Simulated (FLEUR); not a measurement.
FLEUR run on NbC (Fm-3m, 2 atoms in the cell): self-consistent single point

Computed with FLEUR with PBE, all-electron FLAPW (FLEUR), scalar-relativistic valence.

This input was run:

Input of the input generator:

```
NbC FLAPW
&input film=f /
-0.0000000000 2.2263200000 2.2263200000
2.2263200000 -0.0000000000 2.2263200000
2.2263200000 2.2263200000 -0.0000000000
1.8897261246
1.0 1.0 1.0

2
41 0.0000000000 0.0000000000 0.0000000000
6 0.5000000000 0.5000000000 0.5000000000

&comp jspins=1 /
&kpt div1=10 div2=10 div3=10 gamma=t /
&end /
```

```xml
<?xml version="1.0" encoding="UTF-8" standalone="no"?>
<fleurInput fleurInputVersion="0.39">
   <comment>
      NbC FLAPW                                                                                           
   </comment>
   <calculationSetup>
      <cutoffs Kmax="4.4" Gmax="15.4" GmaxXC="15.4" numbands="0"/>
      <scfLoop itmax="80" minDistance="0.00001" maxIterBroyd="40" imix="Anderson" alpha="0.05" precondParam="0.0" spinf="2.0"/>
      <coreElectrons ctail="T" frcor="F" kcrel="0" coretail_lmax="0"/>
      <xcFunctional name="pbe" relativisticCorrections="F"/>
      <magnetism jspins="1"/>
      <soc l_soc="F" theta="0.0" phi="0.0" spav="F"/>
      <expertModes spex="0" secvar="F"/>
      <geometryOptimization l_f="T" forcealpha="1.0" forcemix="BFGS" epsdisp="0.00001" epsforce="0.00001"/>
      <ldaU l_linMix="F" mixParam="0.05" spinf="1.0"/>
   </calculationSetup>
   <cell>
      <bzIntegration valenceElectrons="17.0" mode="gauss" fermiSmearingEnergy="0.00367493">
         <kPointListSelection listName="default-1"/>
         <!-- k-points included here -->
         <xi:include xmlns:xi="http://www.w3.org/2001/XInclude" href="kpts.xml"> </xi:include>
      </bzIntegration>
      <!-- symmetry operations included here -->
      <xi:include xmlns:xi="http://www.w3.org/2001/XInclude" href="sym.xml"> </xi:include>
      <bulkLattice scale="1.0">
         <bravaisMatrix>
            <row-1>    0.0000000000000000     4.2071350657194717     4.2071350657194717</row-1>
            <row-2>    4.2071350657194717     0.0000000000000000     4.2071350657194717</row-2>
            <row-3>    4.2071350657194717     4.2071350657194717     0.0000000000000000</row-3>
         </bravaisMatrix>
      </bulkLattice>
   </cell>
   <atomSpecies>
      <species name="Niobium (Nb)" element="Nb" atomicNumber="41">
         <mtSphere radius="2.46" gridPoints="867" logIncrement="0.015"/>
         <atomicCutoffs lmax="10" lnonsphr="8"/>
         <electronConfig flipSpins="F">
            <coreConfig>(1s1/2) (2s1/2) (2p1/2) (2p3/2) (3s1/2) (3p1/2) (3p3/2) (3d3/2) (3d5/2)</coreConfig>
            <valenceConfig>(4s1/2) (4p1/2) (4p3/2) (5s1/2) (4d3/2) (4d5/2)</valenceConfig>
            <stateOccupation state="(5s1/2)" spinUp="0.5" spinDown="0.5"/>
            <stateOccupation state="(4d3/2)" spinUp="0.8" spinDown="0.8"/>
            <stateOccupation state="(4d5/2)" spinUp="1.2" spinDown="1.2"/>
         </electronConfig>
         <energyParameters s="5" p="5" d="4" f="4"/>
         <lo type="SCLO" l="0" n="4" eDeriv="0"/>
         <lo type="SCLO" l="1" n="4" eDeriv="0"/>
      </species>
      <species name="Carbon (C)" element="C" atomicNumber="6">
         <mtSphere radius="1.39" gridPoints="489" logIncrement="0.021"/>
         <atomicCutoffs lmax="6" lnonsphr="4"/>
         <electronConfig flipSpins="F">
            <coreConfig>(1s1/2)</coreConfig>
            <valenceConfig>(2s1/2) (2p1/2) (2p3/2)</valenceConfig>
            <stateOccupation state="(2p1/2)" spinUp="0.3333333333333" spinDown="0.3333333333333"/>
            <stateOccupation state="(2p3/2)" spinUp="0.6666666666667" spinDown="0.6666666666667"/>
         </electronConfig>
         <energyParameters s="2" p="2" d="3" f="4"/>
      </species>
   </atomSpecies>
   <atomGroups>
      <atomGroup species="Niobium (Nb)">
         <relPos label="                   1">.0000000000 .0000000000 .0000000000</relPos>
         <force calculate="T" relaxXYZ="TTT"/>
      </atomGroup>
      <atomGroup species="Carbon (C)">
         <relPos label="                   2">1.000/2.000 1.000/2.000 1.000/2.000</relPos>
         <force calculate="T" relaxXYZ="TTT"/>
      </atomGroup>
   </atomGroups>
   <output dos="F" band="F" slice="F">
      <checks vchk="F" cdinf="F"/>
      <bandDOS minEnergy="-.5*Htr" maxEnergy="0.5*Htr" sigma="0.015" storeEVData="T"/>
      <vacuumDOS vacdos="F" integ="F" star="F" nstars="0" locx1="0.0" locy1="0.0" locx2="0.0" locy2="0.0" nstm="0" tworkf="0.0"/>
      <unfoldingBand unfoldBand="F" supercellX="1" supercellY="1" supercellZ="1"/>
      <plotting iplot="0" polar="F">
         <plot TwoD="T" vec1="  1.0  0.0  0.0" vec2="  0.0  1.0  0.0" vec3="  0.0  0.0  1.0" zero="  0.0  0.0  0.0" file="plot"/>
      </plotting>
      <chargeDensitySlicing numkpt="0" minEigenval="0.0" maxEigenval="0.0" nnne="0" pallst="F"/>
      <specialOutput eonly="F"/>
      <magneticCircularDichroism mcd="F" energyLo="-10.0" energyUp="0.0"/>
   </output>
  <!-- We include the file relax.xml here to enable relaxations (see documentation) -->
  <xi:include xmlns:xi="http://www.w3.org/2001/XInclude" href="relax.xml"> <xi:fallback/> </xi:include>
</fleurInput>
```

Log, with long lists cut:

```
      Welcome to FLEUR        (www.flapw.de)
      MaX-Release 8.1          (www.max-centre.eu)

 ========== k-point set info ==========
 Selected k-point list: default-1
 k-point list type: mesh
 10 x 10 x 10
 Number of k points: 47

 ------------Calculation Setup---------------------------
 Number of basis functions:          234
 Iteration:     1   Distance:      32.91295116 me/bohr^3
 Iteration:     2   Distance:      27.85527684 me/bohr^3
 Iteration:     3   Distance:       8.62594275 me/bohr^3
 Iteration:     4   Distance:       9.64037147 me/bohr^3
 Iteration:     5   Distance:       1.94410401 me/bohr^3
 Iteration:     6   Distance:       2.01945317 me/bohr^3
   [... 5 lines left out ...]
 Iteration:    12   Distance:       0.00085019 me/bohr^3
 Iteration:    13   Distance:       0.00032723 me/bohr^3
 Iteration:    14   Distance:       0.00003707 me/bohr^3
 Iteration:    15   Distance:       0.00001250 me/bohr^3
 Iteration:    16   Distance:       0.00000021 me/bohr^3
 Run finished successfully
 Stop message:
   Structural relaxation: Done

[file out, last iteration]
             iter=     17
          p o t e n t i a l   g e n e r a t o r
[...]
          integral of pseudo charge density inside the slab=        0.000000   0.000000
     coulomb potential in the interstitial region:
          density-coulomb potential integrals
          total density-coulomb potenti    -6106.5119809158
          density-effective potential integrals for spin  1
          total density-effective poten   -6.2687123028E+03
          charge density-energy density integrals
          total charge density-energy d   -1.2452774438E+02
 Updated energy parameters for spin:           1
  Atom    1 5s branch from -1.42 to  2.61 htr. ; e_l =  0.3653
  Atom    1 5p branch from -0.48 to  3.29 htr. ; e_l =  0.4762
  Atom    1 4d branch from -6.53 to  0.98 htr. ; e_l =  0.4916
  Atom    1 4f branch from -9.99 to  2.48 htr. ; e_l =  0.7350
  Atom    1 4s branch from-15.44 to -1.42 htr. ; e_l(l -1.4613
  Atom    1 4p branch from-12.06 to -0.48 htr. ; e_l(l -0.5860
  Atom    2 2s branch from -9.19 to  2.65 htr. ; e_l = -0.0602
  Atom    2 2p branch from -9.99 to  2.32 htr. ; e_l =  0.1448
  Atom    2 3d branch from -9.99 to  6.70 htr. ; e_l =  0.3535
  Atom    2 4f branch from -9.99 to 11.12 htr. ; e_l =  0.5134
[...]
 fermi energy and band-weighting factors:
at   0.00000   0.00000   0.00000   k-weight:    0.001000
   14 eigenvalues :
   -1.465589   -0.572793   -0.572793   -0.572793    0.086058    0.533468    0.533468    0.533468
    0.574456    0.574456    0.574456    0.595594    0.595594    0.867774
   [... 2 blocks of this kind left out ...]

[...]
FERMIE:
          first approx. to ef    (T=0)  :   0.575959 htr   (energy of the highest occ. eigenvalue)
          number of occ. states  (T=0)  :        405
          first approx. to seigv (T=0)  :  -3.055815 htr
          sum of weights of occ. states :   8.506000
          sum of semicore charge        :   0.000000 e
          fermi energy=   0.57912 har   work function= -15.75874 ev
          number of valence electrons=  17.00000
   [... lines left out ...]
          total moment                 =     0.00000
 Direct bandgap for spin            1 :    2.1138377315957690E-002  Htr
   [... lines left out ...]
          0.00012795  electrons lost from core.
          total charge for spin  1=   46.999999
          interst. charge =       3.890689
          mt charge=             39.019031    4.090279
          total charge  =   46.999999
          zc=    47.000000     qfix=    1.000000
     t o t a l  e n e r g y
          sum of eigenvalues =             -2276.1600562113
          density-coulomb potential int    -6106.5119809158
          density-effective potential i    -6268.7123027555
          charge density-ex.-corr.energ     -124.5277443837
          el.-nucl. inter. diff. m.t.       4601.2752282722
          Madelung term for atom type:       -25.6302234556
          el.-nucl. inter. diff. m.t.         41.6076213426
          Madelung term for atom type:        -4.8716573002
 ---->    total energy=                    -3858.6162186679 htr
 ---->    (input%tkb*entropy) TS=              0.0000000000 htr
 ---->    free energy=                     -3858.6162186679 htr
      extrapolation for T->0
 ---->    total electron energy=           -3858.6162186679 htr
 ***** TOTAL FORCES ON ATOMS *****
 TOTAL FORCE FOR ATOM TYPE=  1  X=  0.000   Y=  0.000   Z=  0.000
                       FX_TOT= 0.000000 FY_TOT= 0.000000 FZ_TOT= 0.000000
 TOTAL FORCE FOR ATOM TYPE=  2  X=  4.207   Y=  4.207   Z=  4.207
                       FX_TOT= 0.000000 FY_TOT= 0.000000 FZ_TOT= 0.000000
 Structural relaxation: Done
```

The run converged in 16 iterations. FLEUR gives forces in its relaxation mode, with a further iteration, so its stop message speaks of a relaxation.

The starting cell comes from a database of computed structures (which also holds hypothetical and non-ambient phases and stackings), without a prior relaxation at this level. Its lattice was rescaled by a random factor within 2.5 % of one. Spin polarisation is off. Values depend on the basis (sphere radii, cutoffs, local orbitals), which need not be converged. The log's line on a gap gives a spacing of levels on this mesh, which the program prints for metals too. With mode gauss the program prints TS = 0 whatever the smearing, so the energy it labels as free energy is the internal energy.

Cost on one core of a shared machine: roughly 40 s.
